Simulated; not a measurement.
**Worked sum: formation energy of the neutral N_C + V_Si in SiC (3C, zinc blende, F-43m)**

We look at the formation energy of the neutral N_C + V_Si in SiC (3C, zinc blende, F-43m). Reaction: 31 SiC (3C, zinc blende) + 1/2 N2 (gas) → cell A.

A: a supercell of 64 sites of SiC (3C, zinc blende, F-43m) with one empty Si site amid 3 C and the N; N on a C site (3 Si at 1.79 Å); the closest two of these centres are 2.1 Å apart; an odd number of electrons; spin state with PBE: moments up on 2 and down on 1 atoms, net moment 1.0 μB a cell.

The program with PAW potentials; structures come from PBE relaxations, nuclei static, no net charge. The program runs with its default PAW set. Other levels take these structures. The lattices are those relaxed with PBE, so at other levels the solids can be strained. Larger cells are relaxed from a start prepared with the learned potential CHGNet, on a coarser mesh till forces fall under 0.03 eV/Å, which some starts already meet. A dispersion term (D3(BJ), or D4 for r2SCAN) was computed beside these levels and is taken off wherever the name lacks it. No search over spin orders was made beyond those shown. Mesh and cell size may move defect energies by 0.1 eV or more. The value holds for the reservoirs listed; other chemical potentials shift it.

Total energies of the cells in eV, at zero smearing width. They compare only within one column; the weights balance every element.

| cell | atoms | weight | r2SCAN |
|---|---|---|---|
| A: SiC:N_C + V_Si | 63 | +1 | -28012.15366 |
| SiC (3C, zinc blende) | 64 | −31/32 | -28522.56858 |
| N2 (gas) | 2 | −1/2 | -769.61785 |

r2SCAN: (-28012.15366) − 31/32 × (-28522.56858) − 1/2 × (-769.61785) = 3.894 eV.
